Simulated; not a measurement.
Substrate model: Si(100) 2x1 dimer surface, one row of 4 dimers, 5 layers, bottom layer H-capped and fixed, every top atom capped by H; cell 7.7 x 15.3 Å; one H replaced by OH; about 5 Å thick over the host's atoms, 24 atoms held; the lower dihydride is canted and the layers over it are shifted sideways by a few tenths of an Å, alike in all states. Computed with PBE-D3(BJ) (plane waves to 420 eV, PAW). Sampling: 2x1x1 k points. The slab states were run without spin polarisation. No spin-orbit coupling. Results hold for this slab, coverage and mesh. No zero-point or entropy terms are included. Each state was relaxed from one prepared geometry.

One HfCl4 a cell is brought to Si(100)-2x1:H with one OH. Relaxed result near the molecule:

```
atom    x (Å)  y (Å)   z (Å)
------  -----  -----  ------
H(30)   8.824  4.383   9.023
H(31)   4.610  4.365   9.013
H(60)   8.828  8.388   9.026
O(63)   4.721  8.547   9.131
H(64)   4.910  9.479   9.358
Hf(a0)  5.136  7.361  11.057
Cl(a1)  5.538  9.606  11.719
Cl(a2)  5.554  6.384  13.129
Cl(a3)  6.784  6.280   9.792
Cl(a4)  2.981  6.510  10.685
```

### Question
What is the adsorption energy against the free HfCl4 and the slab before, and how much of it is dispersion?

### Answer
-0.97 eV (negative: bound); the D3 term gives -0.65 eV of it. Bonds to the surface: O(63)-Hf(a0) 2.30 Å.
